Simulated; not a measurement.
# Effect of biaxial strain −3.00 %, plane normal [001], relaxed out of plane on AgCl

Base system: AgCl in the rock salt structure (space group Fm-3m, No. 225; a = 5.611 Å). Axes: x, y, z lie along the cube axes.

One thing is altered: biaxial strain −3.00 %, plane normal [001], relaxed out of plane (Cartesian); in-plane vectors clamped, the third vector and the atoms free.

Calculations: PBE (plane waves to 420 eV, PAW, no spin-orbit coupling). Settings: 10×10×10 k-points, 0.05 eV Fermi–Dirac smearing.

The volume per atom shrinks by 0.30 Å³ to 21.79 Å³ and the space group changes from Fm-3m (No. 225) to I4/mmm (No. 139). The energy grows by 6.1 meV/atom and the pressure (mean of the normal stresses, compression positive) goes from zero to 1.10 GPa. The band gap decreases by 0.217 eV, from 0.92 eV to 0.71 eV and the gap character is indirect, N → Γ. The smallest direct gap grows by 0.084 eV (2.88 eV → 2.97 eV) and the electron mass changes from 0.27 mₑ (at Γ) to 0.31 mₑ out of plane, 0.26 mₑ in plane (at Γ). The valley order (the lowest conduction-band minima on the path, energy above the VBM, named in the base's zone) goes from Γ 0.92 eV to Γ 0.71 eV; X along [100] 2.16 eV and the out-of-plane strain amounts to +4.86 %. The ratio −ε⊥/ε∥ amounts to 1.62 and the mean in-plane stress (compression positive) amounts to +1.6 GPa.

Cost of the whole job for the changed cell (relaxation, final SCF and bands): very roughly 16 core-seconds.

Effective masses come from finite differences of ±0.01 Å⁻¹. No phonon test of stability was made. k-point labels follow each cell's own Brillouin zone.

The program is a first-principles code.
